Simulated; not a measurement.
Step 9 of a relaxation of a melt-quenched model of amorphous In11Ga11Zn11O47 on bcc Mo (110). It is a model cell: composition and starting density were chosen by hand.

```
Ga11In11Mo48Zn11O47
1.0
    9.48245     0.00000     0.00000
    0.00000     8.94014     0.00000
    0.00000     0.00000    20.84990
Mo In Ga Zn O
48 11 11 11 47
Direct
  0.00156   0.99376   0.02324
  0.15777   0.24503   0.00399
  0.00268   0.49786   0.01556
  0.16986   0.74890   0.00874
  0.32954   0.99278   0.01083
  0.50841   0.26411   0.01703
  0.33902   0.49810   0.01278
  0.50346   0.74595   0.02031
  0.67390   0.99653   0.01316
  0.83899   0.24813   0.01845
  0.67867   0.49896   0.01282
  0.83716   0.75002   0.00990
  0.16843   0.99629   0.11828
  0.00078   0.24873   0.12049
  0.16724   0.49654   0.11684
  0.00027   0.74293   0.12127
  0.49979   0.00160   0.11790
  0.33199   0.24807   0.11791
  0.50141   0.49809   0.12333
  0.33426   0.74574   0.12043
  0.83486   0.99592   0.11980
  0.66967   0.24854   0.11988
  0.83415   0.49989   0.12085
  0.66737   0.74708   0.11991
  0.99826   0.99378   0.22421
  0.16571   0.24524   0.22407
  0.99708   0.49408   0.22771
  0.16555   0.74486   0.22735
  0.33103   0.00060   0.22507
  0.49724   0.25111   0.22939
  0.33009   0.49360   0.22710
  0.49645   0.74508   0.22683
  0.66344   0.99761   0.22515
  0.83055   0.24583   0.22670
  0.66445   0.49483   0.22887
  0.83223   0.74385   0.22793
  0.15856   0.99283   0.32993
  0.99953   0.24211   0.33317
  0.16711   0.48722   0.32799
  0.98963   0.74731   0.33411
  0.49888   0.99368   0.32355
  0.32914   0.24953   0.33731
  0.48449   0.50165   0.34030
  0.31993   0.74578   0.33182
  0.82169   0.99605   0.32648
  0.67337   0.25184   0.34182
  0.84264   0.48838   0.33144
  0.65660   0.74620   0.33694
  0.98412   0.01001   0.44219
  0.14388   0.62751   0.73815
  0.90759   0.35966   0.47152
  0.92671   0.34541   0.65117
  0.36142   0.23531   0.85651
  0.78415   0.04622   0.59158
  0.50508   0.31745   0.49270
  0.99647   0.97895   0.72373
  0.16783   0.61275   0.45780
  0.65467   0.21201   0.73508
  0.81100   0.62423   0.84322
  0.17788   0.56801   0.88079
  0.93608   0.69180   0.59892
  0.83736   0.98561   0.86373
  0.45358   0.12297   0.61510
  0.26240   0.29836   0.70928
  0.14870   0.23357   0.55717
  0.01222   0.29109   0.84017
  0.17630   0.87290   0.57059
  0.68316   0.27486   0.87381
  0.68899   0.82676   0.70804
  0.31236   0.99744   0.43760
  0.53362   0.89919   0.85542
  0.18611   0.92325   0.84883
  0.32039   0.50995   0.59582
  0.64436   0.97480   0.43653
  0.36838   0.93924   0.72835
  0.67727   0.52381   0.60993
  0.47778   0.77361   0.61528
  0.47479   0.70012   0.48247
  0.47157   0.56382   0.77029
  0.51119   0.58319   0.91152
  0.82524   0.71627   0.48085
  0.27563   0.69624   0.54644
  0.01883   0.56084   0.65936
  0.00977   0.06143   0.83312
  0.11814   0.41034   0.51006
  0.83274   0.53509   0.54380
  0.16959   0.04189   0.51419
  0.83617   0.82122   0.76733
  0.50261   0.75319   0.71218
  0.36997   0.00527   0.82181
  0.59115   0.68769   0.83666
  0.36131   0.20728   0.42960
  0.69033   0.29753   0.43445
  0.12767   0.22640   0.65284
  0.65631   0.72183   0.42877
  0.34607   0.28631   0.57142
  0.85821   0.13670   0.69184
  0.82822   0.32148   0.81404
  0.79876   0.94739   0.50030
  0.83686   0.80666   0.91150
  0.46678   0.92336   0.48470
  0.51378   0.58811   0.56725
  0.16159   0.76887   0.91414
  0.72108   0.40581   0.68186
  0.29520   0.62529   0.81177
  0.01834   0.55171   0.82179
  0.53473   0.34927   0.80449
  0.32977   0.45111   0.91462
  0.31303   0.49551   0.69066
  0.41842   0.17301   0.70306
  0.62475   0.00802   0.66739
  0.71149   0.46928   0.91530
  0.05947   0.36707   0.92530
  0.93125   0.60655   0.40697
  0.18700   0.29291   0.79376
  0.52556   0.22377   0.92601
  0.24538   0.11737   0.93618
  0.02250   0.88082   0.62903
  0.60526   0.18584   0.56516
  0.75081   0.75147   0.62780
  0.34494   0.94253   0.62101
  0.17252   0.86269   0.75068
  0.93133   0.22017   0.56102
  0.02251   0.75751   0.51701
  0.45990   0.50716   0.43395
  0.67207   0.05947   0.82347
  0.50814   0.91587   0.95304
  0.79096   0.12367   0.93557
```

Calculation: PBE, scalar-relativistic without spin-orbit coupling (plane waves to 420 eV, PAW). Sampling: a 2×2×1 Γ-centred mesh; Fermi-Dirac width 0.1 eV; no spin polarisation.

**Question.** Predict the force on each atom.

**Answer.** 
```
atom     Fx     Fy     Fz
----  -----  -----  -----
Mo1   -0.01  -0.02   0.03
Mo2    0.01   0.03   0.11
Mo3    0.08   0.03  -0.03
Mo4   -0.07  -0.04   0.05
Mo5    0.02   0.03   0.04
Mo6    0.00  -0.07   0.06
Mo7   -0.02  -0.03   0.06
Mo8    0.07   0.00   0.00
Mo9   -0.05  -0.11   0.13
Mo10  -0.02  -0.11  -0.09
Mo11   0.01   0.10   0.02
Mo12  -0.01   0.04  -0.05
Mo13  -0.02   0.01  -0.01
Mo14   0.00   0.03   0.01
Mo15  -0.05  -0.04  -0.02
Mo16  -0.03  -0.01  -0.02
Mo17   0.03   0.00   0.02
Mo18  -0.01  -0.03  -0.02
Mo19   0.01  -0.02  -0.05
Mo20  -0.03   0.01  -0.01
Mo21  -0.05   0.02  -0.07
Mo22  -0.01   0.06   0.03
Mo23  -0.03  -0.03  -0.04
Mo24  -0.03  -0.03   0.00
Mo25   0.00   0.08   0.04
Mo26  -0.01   0.00  -0.02
Mo27   0.03   0.03   0.04
Mo28   0.04  -0.06  -0.05
Mo29   0.01  -0.02   0.02
Mo30   0.03   0.01   0.00
Mo31   0.03   0.03   0.02
Mo32   0.07  -0.05   0.00
Mo33  -0.03   0.00  -0.06
Mo34  -0.03  -0.01   0.00
Mo35   0.03  -0.01   0.11
Mo36  -0.01  -0.01   0.00
Mo37   0.00  -0.04  -0.10
Mo38  -0.19   0.14   0.17
Mo39   0.03  -0.03   0.04
Mo40   0.10   0.52  -0.36
Mo41  -0.02   0.01   0.01
Mo42  -0.05   0.03   0.02
Mo43   0.03  -0.06   0.00
Mo44  -0.21   0.04   0.12
Mo45   0.16  -0.07   0.00
Mo46  -0.12  -0.05   0.08
Mo47   0.01  -0.13   0.18
Mo48  -0.11   0.03   0.07
In49  -0.01   0.00   0.02
In50   0.01   0.01   0.00
In51   0.05  -0.11  -0.01
In52   0.02   0.04   0.00
In53  -0.02   0.01  -0.03
In54   0.00  -0.01   0.01
In55   0.01   0.02   0.00
In56  -0.01  -0.04   0.05
In57   0.10  -0.02   0.02
In58   0.02   0.02   0.00
In59  -0.01  -0.05  -0.03
Ga60  -0.01   0.07  -0.06
Ga61  -0.02  -0.02  -0.01
Ga62  -0.07  -0.04   0.02
Ga63   0.04  -0.04  -0.02
Ga64   0.01  -0.01   0.02
Ga65   0.04   0.03   0.02
Ga66  -0.01   0.00   0.01
Ga67   0.01   0.06   0.03
Ga68  -0.02  -0.03  -0.04
Ga69   0.00  -0.01  -0.06
Ga70   0.06  -0.03   0.01
Zn71   0.02  -0.02   0.00
Zn72   0.03   0.05   0.01
Zn73  -0.02  -0.08  -0.05
Zn74   0.02   0.06  -0.03
Zn75  -0.01   0.01  -0.05
Zn76   0.11   0.02  -0.12
Zn77  -0.11  -0.09  -0.06
Zn78   0.08   0.01  -0.04
Zn79   0.00   0.02  -0.05
Zn80  -0.02  -0.02  -0.01
Zn81   0.08  -0.12   0.05
O82    0.05   0.08   0.13
O83    0.00   0.02   0.02
O84    0.00   0.00  -0.02
O85    0.07   0.07   0.13
O86    0.03   0.06  -0.08
O87   -0.03   0.00  -0.02
O88   -0.01   0.03   0.02
O89    0.01  -0.02   0.03
O90    0.01   0.00   0.00
O91    0.01   0.01   0.03
O92    0.00  -0.02  -0.02
O93   -0.10  -0.08  -0.12
O94    0.00   0.03  -0.01
O95    0.01  -0.05  -0.02
O96    0.02  -0.02   0.01
O97    0.01   0.03  -0.01
O98   -0.01   0.05  -0.03
O99    0.05   0.03  -0.01
O100   0.01  -0.01   0.00
O101  -0.03   0.02   0.02
O102   0.00  -0.10   0.00
O103   0.03   0.03  -0.02
O104  -0.04  -0.01   0.00
O105   0.01  -0.05   0.03
O106   0.03  -0.02   0.04
O107   0.00  -0.01   0.02
O108  -0.01  -0.02  -0.04
O109   0.00   0.02   0.00
O110   0.02   0.01  -0.01
O111   0.03  -0.02  -0.01
O112   0.00  -0.04   0.02
O113  -0.04  -0.04   0.05
O114  -0.19   0.06   0.04
O115   0.01  -0.03   0.01
O116   0.01   0.00  -0.01
O117  -0.01  -0.02  -0.12
O118  -0.03   0.03  -0.02
O119   0.01  -0.01   0.01
O120   0.00  -0.04   0.02
O121  -0.02   0.02   0.05
O122  -0.01   0.00  -0.02
O123   0.00   0.01  -0.06
O124   0.00  -0.04  -0.04
O125   0.00  -0.04  -0.04
O126   0.01   0.00   0.01
O127  -0.05   0.03   0.05
O128   0.12   0.11  -0.08
```
(forces in eV/Å)
